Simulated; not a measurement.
## Worked sum: energy of one form of C over another

Subject: the energy of one form of C over another. The value is E(A) − E(B), in meV per atom.

A: C (Ibam), 6 atoms in the cell; this is a structure built by hand that this text hasn't matched to a measured one.
```
C
1.0
    0.00000    -2.64910     0.00000
   -3.61295    -1.32455     0.05419
   -0.67633    -1.32455    -3.54949
C
6
Direct
  0.34605   0.32985   0.32985
  0.65395   0.67015   0.67015
  0.00576   0.17015   0.17015
  0.99424   0.82985   0.82985
  0.00000   0.25000   0.75000
  0.00000   0.75000   0.25000
```

B: C (graphite, P6₃/mmc), 4 atoms in the cell. Conventional cell: a = 2.465 Å, b = 2.465 Å, c = 6.741 Å, α = 90.00°, β = 90.00°, γ = 120.00°.

The program with PAW potentials; structures come from PBE+D3(BJ) relaxations, nuclei static, no net charge. The program runs with its PAW set soft_1. Other levels take these structures. The lattices are those relaxed with PBE+D3(BJ), so at other levels the solids can be strained, which adds to the spread. Space groups of crystals are read within 0.01 Å. No phonons were computed, so the higher form may be unstable once its symmetry is let go.

Total energies of the cells in eV, at zero smearing width. They compare only within one column; the weights balance every element.

| cell | atoms | weight | r2SCAN+D4 | RPBE |
|---|---|---|---|---|
| A: C (Ibam) | 6 | +1 | -1503.78505 | -1506.53889 |
| B: C (graphite) | 4 | −3/2 | -1006.95900 | -1008.87321 |

r2SCAN+D4: (-1503.78505) − 3/2 × (-1006.95900) = 6.653 eV; dividing by 6 atoms gives 1109 meV/atom.

RPBE: (-1506.53889) − 3/2 × (-1008.87321) = 6.771 eV; dividing by 6 atoms gives 1128 meV/atom.

What follows from the r2SCAN+D4 value: Against the thermal energy at 300 K, k_BT = 25.9 meV, the difference of 1108.9 meV per atom is 43 k_BT. To turn the order at 1000 K, where k_BT = 86.2 meV, the higher one would need 13 k_B per atom more entropy.
